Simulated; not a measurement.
Consider a 16-atom cell of (Al,Ga)N started in the zinc blende structure, site fractions Al 0.750, Ga 0.250, short-range order -0.11 in the first shell of the mixed sites (0 is random, a negative value favours unlike neighbours), space group Amm2 at the end, an ordered arrangement that its symmetry holds. Its start:

```yaml
crystal:
  lattice:
    - [0.00014, 4.43681, 4.43704]
    - [4.43717, 0.00000, 4.43717]
    - [4.43704, 4.43681, 0.00014]
  atoms:
    - { symbol: Al, position: [0.00015, 0.99985, 0.00015] }
    - { symbol: Al, position: [0.00060, 0.99992, 0.49957] }
    - { symbol: Al, position: [0.00015, 0.49985, 0.00015] }
    - { symbol: Al, position: [0.00060, 0.49992, 0.49957] }
    - { symbol: Al, position: [0.49957, 0.99992, 0.00060] }
    - { symbol: Ga, position: [0.49966, 0.00034, 0.49966] }
    - { symbol: Al, position: [0.49957, 0.49992, 0.00060] }
    - { symbol: Ga, position: [0.49966, 0.50034, 0.49966] }
    - { symbol: N, position: [0.12496, 0.12504, 0.12496] }
    - { symbol: N, position: [0.11703, 0.12759, 0.62780] }
    - { symbol: N, position: [0.12497, 0.62503, 0.12496] }
    - { symbol: N, position: [0.11703, 0.62759, 0.62780] }
    - { symbol: N, position: [0.62780, 0.12759, 0.11703] }
    - { symbol: N, position: [0.63023, 0.11977, 0.63023] }
    - { symbol: N, position: [0.62780, 0.62759, 0.11703] }
    - { symbol: N, position: [0.63023, 0.61977, 0.63023] }
```

The mixing enthalpy is taken against the end members in the zinc blende type (which need not be the stable form of AlN and GaN), relaxed in the same cell and mesh.

Calculation: PBE (plane waves to 420 eV, PAW). Scalar-relativistic, without spin–orbit coupling; PBE gaps are too small against experiment. Its k-point mesh 4×4×4, Fermi–Dirac width 0.01 eV.

```tsv
end member	weight	volume per atom (Å³)	PBE gap (eV)
AlN	0.750	10.67	3.31
GaN	0.250	11.77	1.54
```

Predict the alloy's volume, bond lengths, mixing enthalpy and gap.


- volume per atom = 10.93 Å³
- Al–N bonds = 1.910 Å on average, from 1.896 to 1.922 (24)
- Ga–N bonds = 1.959 Å on average, from 1.953 to 1.966 (8)
- mixing enthalpy per site of the mixed sublattice = 7 meV
- departure of the mean lattice parameter from Vegard's line = under 0.15 %, inside the noise of the relaxations
- PBE gap over the mesh and listed points off it = 3.15 eV
